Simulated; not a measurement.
W vacancy + S vacancy in monolayer 1H WS2 (start: the W site; S 2.42 Å away; 48-site cell, 3×3×1 Γ-centred sampling), charge 0. These are PBE, PAW (plane waves to 420 eV) values and carry that method's errors.

| Item | Value |
|---|---|
| total energy of the defect cell | -183768.5528 eV |
| total energy of the perfect cell | -195062.9916 eV |
| μ(W) in bcc W, atoms added −1 | -10384.8208 eV |
| μ(S) in S8 molecule in a box, atoms added −1 | -902.0501 eV |
| Δμ(W), S-rich | -2.516 eV |
| Δμ(S), S-rich | 0.000 eV |

Work out the formation energy.

E_f = E(defect) − E(perfect) − Σ n μ = 11294.439 − (11289.387) = 5.05 eV.
